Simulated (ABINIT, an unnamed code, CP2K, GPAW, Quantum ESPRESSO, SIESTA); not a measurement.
## Code comparison for BaS₃ (P-42_1m, 8 atoms in the cell)

Self-consistent single point, at a second geometry (lattice scaled by 0.98). First geometry:

```
BaS3
1.0
    6.95196     0.00000     0.00000
    0.00000     6.95196     0.00000
    0.00000     0.00000     4.21601
Ba S
2 6
Direct
  0.50000   0.50000   0.00000
  0.00000   0.00000   0.00000
  0.67788   0.82212   0.47519
  0.82212   0.32212   0.52481
  0.32212   0.17788   0.47519
  0.17788   0.67788   0.52481
  0.50000   0.00000   0.21151
  0.00000   0.50000   0.78849
```

Shared settings, as the unnamed code writes them: kpoints.mp_grid.grid = 3 3 5; scf.occupations.method = fermi_dirac; scf.occupations.width = 0.05 eV. Potentials and cutoffs stand in the table.

| code | model | ΔF from the first geometry (meV/atom) | pressure (GPa) | largest force (eV/Å) | gap on the mesh (eV) | cutoff |
|---|---|---|---|---|---|---|
| SIESTA | GGA PBEsol, numerical atomic orbitals DZP, PseudoDojo PBEsol standard norm-conserving potentials (rewritten from UPF to PSML) | 5.3 | 2.44 | 1.511 | 2.053 | grid 300 Ry |
| ABINIT | PBEsol, norm-conserving pseudopotentials (PseudoDojo nc-sr-04 PBEsol standard) | -6.0 | 1.04 | 0.878 | 1.361 | 56 Ry |
| Quantum ESPRESSO | PBEsol, PseudoDojo standard norm-conserving (PBESOL) pseudopotentials | -6.0 | 1.04 | 0.878 | 1.361 | 60 Ry |
| GPAW | PBEsol, GPAW PAW datasets PBEsol (made by gpaw-setup) | -0.8 | 1.59 | 0.928 | 1.317 | 550 eV |
| unnamed code | PBEsol, PAW files made with PBE | -5.3 | 1.09 | 0.896 | 1.368 | default |
| CP2K | PBEsol, GPW, DZVP-MOLOPT-SR-GTH basis, GTH-PBE potentials (GTH_POTENTIALS) | 5.6 | 2.46 | 0.985 | 1.396 | grid 500 Ry |

Size of the force on each atom (eV/Å): Sizes of forces hide their directions.

```tsv
code	Ba1	Ba2	S3	S4	S5	S6	S7	S8
SIESTA	0.000	0.000	1.511	1.511	1.511	1.511	1.392	1.392
ABINIT	0.000	0.000	0.819	0.819	0.819	0.819	0.878	0.878
Quantum ESPRESSO	0.000	0.000	0.819	0.819	0.819	0.819	0.878	0.878
GPAW	0.000	0.000	0.868	0.868	0.868	0.868	0.928	0.928
unnamed code	0.000	0.000	0.839	0.839	0.839	0.839	0.896	0.896
CP2K	0.000	0.000	0.954	0.954	0.954	0.954	0.985	0.985
```

Gaps are read on the mesh.

The spread over the programs that give each value: ΔF from the first geometry within 11.6 meV/atom; pressure within 1.42 GPa; largest force within 0.633 eV/Å; gap on the mesh within 0.736 eV.

SIESTA and CP2K use small atom-centred bases, whose incompleteness enters pressures, forces and empty levels differently from a plane-wave cutoff. The unnamed code's pressure is given at a fixed set of plane waves, as the other plane-wave codes print theirs; with its correction for the finite basis it is 1.12 GPa. In the pressure, SIESTA (by 1.37) and CP2K (by 1.40) lie more than 1 GPa from the median of the plane-wave programs. In the gap, SIESTA (by 0.692) lies more than 0.12 eV from the median of the plane-wave programs. In the force vectors, SIESTA (by 0.682) and CP2K (by 0.125) lie more than 0.08 eV/Å from the median of the plane-wave programs.

The starting cell comes from a database of computed structures (which also holds hypothetical and non-ambient phases and stackings), without a prior relaxation at this level. For this run, on top of that: lattice scaled by 0.98.

Keys are those of the unnamed code.
